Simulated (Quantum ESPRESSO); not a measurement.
# A self-consistent single point of Mg6CdMo (Amm2, 8 atoms in the cell) with Quantum ESPRESSO

Computed with PBEsol, GBRV 1.5 ultrasoft (PBESOL) pseudopotentials (plane waves; Quantum ESPRESSO 7.5).

Input:

```fortran
&CONTROL
   calculation = 'scf'
   prefix = 'Mg6CdMo'
   outdir = './work'
   pseudo_dir = './'
   verbosity = 'high'
   tprnfor = .true.
   tstress = .true.
/
&SYSTEM
   ibrav = 0
   nat = 8
   ntyp = 3
   ecutwfc = 40
   ecutrho = 320
   occupations = 'smearing'
   smearing = 'gaussian'
   degauss = 0.0147
   nspin = 2
   starting_magnetization(3) = 0.143
/
&ELECTRONS
   conv_thr = 1.0e-11
   mixing_beta = 0.3
/
ATOMIC_SPECIES
Mg    24.3050  mg_pbesol_v1.4.uspp.F.UPF
Cd   112.4140  cd_pbesol_v1.uspp.F.UPF
Mo    95.9500  mo_pbesol_v1.uspp.F.UPF
CELL_PARAMETERS {angstrom}
   4.9010800000     0.0000000000     0.0000000000
   0.0000000000     3.1021400000     5.3715750000
   0.0000000000    -3.1021400000     5.3715750000
ATOMIC_POSITIONS {crystal}
Mg    0.5000000000    0.3352600000    0.8303000000
Mg    0.5000000000    0.8303000000    0.3352600000
Mg    0.0000000000    0.1505400000    0.6750600000
Mg    0.0000000000    0.6750600000    0.1505400000
Mg    0.0000000000    0.6752600000    0.6752600000
Mg    0.0000000000    0.1673600000    0.1673600000
Cd    0.5000000000    0.3337700000    0.3337700000
Mo    0.5000000000    0.8324400000    0.8324400000
K_POINTS {automatic}
6 5 5  0 0 0
```

Log, with long lists cut:

```
     Message from routine setup:
     using ibrav=0 with symmetry is DISCOURAGED, use correct ibrav instead
     G-vector sticks info
     --------------------
     sticks:   dense  smooth     PW     G-vecs:    dense   smooth      PW
     Sum        2771    1387    409               106601    37603    6087

     bravais-lattice index     =            0
     lattice parameter (alat)  =       9.2617  a.u.
     unit-cell volume          =    1102.2533 (a.u.)^3
     number of atoms/cell      =            8
     number of atomic types    =            3
     number of electrons       =        86.00
     number of Kohn-Sham states=           52
     kinetic-energy cutoff     =      40.0000  Ry
     charge density cutoff     =     320.0000  Ry
     scf convergence threshold =      1.0E-11
     mixing beta               =       0.3000
     number of iterations used =            8  plain     mixing
     Exchange-correlation= SLA  PW   PSX  PSC
                           (   1   4  10   8   0   0   0)

     crystal axes: (cart. coord. in units of alat)
               a(1) = (   1.000000   0.000000   0.000000 )
               a(2) = (   0.000000   0.632950   1.095998 )
               a(3) = (   0.000000  -0.632950   1.095998 )

     reciprocal axes: (cart. coord. in units 2 pi/alat)
               b(1) = (  1.000000  0.000000 -0.000000 )
               b(2) = ( -0.000000  0.789951  0.456205 )
               b(3) = (  0.000000 -0.789951  0.456205 )

     ./mg_pbesol_v1.4.uspp.F.UPF
     Pseudo is Ultrasoft, Zval = 10.0
     Using radial grid of  821 points,  7 beta functions with:
     Q(r) pseudized with  8 coefficients,  rinner =    1.200   1.200   1.200
                                                       1.200   1.200

     ./cd_pbesol_v1.uspp.F.UPF
     Pseudo is Ultrasoft + core correction, Zval = 12.0
     Using radial grid of  889 points,  6 beta functions with:
   [... lines left out ...]
         2        Mg     tau(   2) = (  0.5000000  0.8303000  0.3352600  )
         3        Mg     tau(   3) = (  0.0000000  0.1505400  0.6750600  )
         4        Mg     tau(   4) = (  0.0000000  0.6750600  0.1505400  )
         5        Mg     tau(   5) = (  0.0000000  0.6752600  0.6752600  )
         6        Mg     tau(   6) = (  0.0000000  0.1673600  0.1673600  )
         7        Cd     tau(   7) = (  0.5000000  0.3337700  0.3337700  )
         8        Mo     tau(   8) = (  0.5000000  0.8324400  0.8324400  )

     number of k points=    36  Gaussian smearing, width (Ry)=  0.0147
                       cart. coord. in units 2pi/alat
        k(    1) = (   0.0000000   0.0000000   0.0000000), wk =   0.0066667
        k(    2) = (   0.0000000  -0.1579903   0.0912410), wk =   0.0266667
        k(    3) = (   0.0000000  -0.3159806   0.1824820), wk =   0.0266667
   [... 33 lines left out ...]

     Dense  grid:   106601 G-vectors     FFT dimensions: (  54,  72,  72)

     Smooth grid:    37603 G-vectors     FFT dimensions: (  40,  48,  48)

     Initial potential from superposition of free atoms

     starting charge      83.6976, renormalised to      86.0000

     negative rho (up, down):  1.103E-02 1.103E-02
     Self-consistent Calculation

     iteration #  1     ecut=    40.00 Ry     beta= 0.30
     Davidson diagonalization with overlap

---- Real-time Memory Report at c_bands before calling an iterative solver
           438 MiB given to the printing process from OS
           372 MiB allocation reported by mallinfo(arena+hblkhd)
------------------
     ethr =  1.00E-02,  avg # of iterations =  5.7

     negative rho (up, down):  1.086E-02 1.088E-02

     total energy              =   -1004.46331664 Ry
     estimated scf accuracy    <       0.97267301 Ry

     total magnetization       =     1.03 Bohr mag/cell
     absolute magnetization    =     1.46 Bohr mag/cell

     iteration #  2     ecut=    40.00 Ry     beta= 0.30
     Davidson diagonalization with overlap

---- Real-time Memory Report at c_bands before calling an iterative solver
           742 MiB given to the printing process from OS
           414 MiB allocation reported by mallinfo(arena+hblkhd)
------------------
     ethr =  1.13E-03,  avg # of iterations =  1.7

   [... lines left out ...]

     total magnetization       =    -0.00 Bohr mag/cell
     absolute magnetization    =     0.00 Bohr mag/cell

     iteration # 25     ecut=    40.00 Ry     beta= 0.30
     Davidson diagonalization with overlap

---- Real-time Memory Report at c_bands before calling an iterative solver
           782 MiB given to the printing process from OS
           433 MiB allocation reported by mallinfo(arena+hblkhd)
------------------
     ethr =  1.00E-13,  avg # of iterations =  2.1

     negative rho (up, down):  1.107E-02 1.107E-02

     Magnetic moment per site  (integrated on atomic sphere of radius R)
     atom   1 (R=0.248)  charge=  8.8936  magn= -0.0000
     atom   2 (R=0.248)  charge=  8.8936  magn= -0.0000
     atom   3 (R=0.248)  charge=  8.9164  magn=  0.0000
     atom   4 (R=0.248)  charge=  8.9164  magn=  0.0000
     atom   5 (R=0.248)  charge=  8.9413  magn=  0.0000
     atom   6 (R=0.248)  charge=  8.8610  magn=  0.0000
     atom   7 (R=0.255)  charge= 10.7297  magn= -0.0000
     atom   8 (R=0.250)  charge= 12.1206  magn=  0.0000
     End of self-consistent calculation

 ------ SPIN UP ------------

          k = 0.0000 0.0000 0.0000 (  4741 PWs)   bands (ev):

   -67.9008 -67.2770 -67.2755 -67.2540 -67.2521 -67.1060 -52.3670 -34.8667
   -34.8657 -34.8618 -34.2761 -34.2665 -34.2638 -34.2580 -34.2500 -34.2408
   -34.2325 -34.2109 -34.1966 -34.1911 -34.1890 -34.1883 -34.0980 -34.0747
   -34.0447 -26.5076 -26.4567 -26.4188  -0.7596  -0.6804  -0.6287  -0.6102
    -0.5794   0.6061   4.7764   5.4634   5.5859   5.6781   6.1429   6.2721
     6.6671   7.4015   7.4176   7.5709   8.6093   8.9394   9.8651  10.9922
    11.1604  11.8080  12.0395  12.2388

     occupation numbers
     1.0000   1.0000   1.0000   1.0000   1.0000   1.0000   1.0000   1.0000
     1.0000   1.0000   1.0000   1.0000   1.0000   1.0000   1.0000   1.0000
     1.0000   1.0000   1.0000   1.0000   1.0000   1.0000   1.0000   1.0000
     1.0000   1.0000   1.0000   1.0000   1.0000   1.0000   1.0000   1.0000
     1.0000   1.0000   1.0000   1.0000   1.0000   1.0000   1.0000   1.0000
     1.0000   0.9999   0.9999   0.9958   0.0000   0.0000   0.0000   0.0000
     0.0000   0.0000   0.0000   0.0000

          k = 0.0000-0.1580 0.0912 (  4678 PWs)   bands (ev):

   -67.9008 -67.2769 -67.2756 -67.2538 -67.2522 -67.1060 -52.3669 -34.8666
   -34.8656 -34.8618 -34.2743 -34.2662 -34.2640 -34.2596 -34.2490 -34.2412
   -34.2312 -34.2126 -34.1959 -34.1909 -34.1898 -34.1885 -34.0982 -34.0749
   -34.0447 -26.5078 -26.4568 -26.4188  -0.7575  -0.6808  -0.6136  -0.6038
    -0.5764   0.8237   3.9062   4.8656   5.0158   6.2363   6.5526   6.6241
     7.1419   7.3783   7.7591   7.8399   8.7831   9.1978   9.8712  10.2479
    11.1889  11.4432  11.7004  11.8749

     occupation numbers
     1.0000   1.0000   1.0000   1.0000   1.0000   1.0000   1.0000   1.0000
     1.0000   1.0000   1.0000   1.0000   1.0000   1.0000   1.0000   1.0000
     1.0000   1.0000   1.0000   1.0000   1.0000   1.0000   1.0000   1.0000
     1.0000   1.0000   1.0000   1.0000   1.0000   1.0000   1.0000   1.0000
     1.0000   1.0000   1.0000   1.0000   1.0000   1.0000   1.0000   1.0000
   [... lines left out ...]
     the Fermi energy is     7.9437 ev
!    total energy              =   -1004.41571606 Ry
   [... lines left out ...]
     ewald contribution        =    -519.28648742 Ry

     total magnetization       =     0.00 Bohr mag/cell
     absolute magnetization    =     0.00 Bohr mag/cell

     convergence has been achieved in  25 iterations

     negative rho (up, down):  1.107E-02 1.107E-02

     Forces acting on atoms (cartesian axes, Ry/au):

     atom    1 type  1   force =     0.00000000    0.00099441   -0.00076543
     atom    2 type  1   force =     0.00000000   -0.00099441   -0.00076543
     atom    3 type  1   force =     0.00000000   -0.00533177   -0.00471229
     atom    4 type  1   force =     0.00000000    0.00533177   -0.00471229
     atom    5 type  1   force =     0.00000000    0.00000000    0.00839692
     atom    6 type  1   force =     0.00000000    0.00000000    0.00269275
     atom    7 type  2   force =     0.00000000   -0.00000000    0.00063862
     atom    8 type  3   force =     0.00000000    0.00000000   -0.00077285

     Total force =     0.013534     Total SCF correction =     0.000001

     negative rho (up, down):  1.107E-02 1.107E-02
          total   stress  (Ry/bohr**3)                   (kbar)     P=      -20.47
  -0.00014203   0.00000000   0.00000000          -20.89        0.00        0.00
   0.00000000  -0.00014277  -0.00000000            0.00      -21.00       -0.00
   0.00000000   0.00000000  -0.00013264            0.00        0.00      -19.51

   JOB DONE.
```

The run converged in 25 iterations.

The starting cell comes from a database of computed structures (which also holds hypothetical and non-ambient phases and stackings), without a prior relaxation at this level. The starting moments vanished: the run ended non-magnetic.

Cost on one core of a shared machine: roughly 10 min.
